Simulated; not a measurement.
Start from LaCoO3 (orthorhombic Imma cell, not the rhombohedral phase of the real compound; 10 atoms a cell; ferromagnetic).

The values are results of PBEsol (PAW; 420 eV plane waves; spin-orbit coupling left out), not measurements.

Base values:

```
Property      Result
--------  ----------
Density   7.50 g/cm³
Band gap        zero
```

One thing is altered: every Co is replaced by Ga; the structure is relaxed again.

Tabulated Pauling electronegativity and covalent radius: Co 1.88, 1.26 Å; Ga 1.81, 1.22 Å.

Problem. What happens to the electron mass, gap character, density and band gap?

Solution. The electron mass (principal values) is 0.36, 0.41, 0.49 mₑ; the gap character amounts to indirect, R → Γ; the density decreases by 0.21 g/cm³ to 7.29 g/cm³; the band gap becomes 3.47 eV (base: zero).

The k-mesh was thinned below the usual density for a cell of low symmetry. Effective masses come from finite differences of ±0.01 Å⁻¹. One number stands for values within 4 % of each other. Swap products start from the parent's structure and symmetry; they can be hypothetical, and stability was not tested. No Hubbard U is applied, and the spin state is the run's own (LaCoO3 a ferromagnetic metal with about 1 μB on each Co); real LaCoO3 is a non-magnetic, low-spin insulator at low temperature, so its zero gap here is not that of the real compound. k-point labels follow each cell's own Brillouin zone.
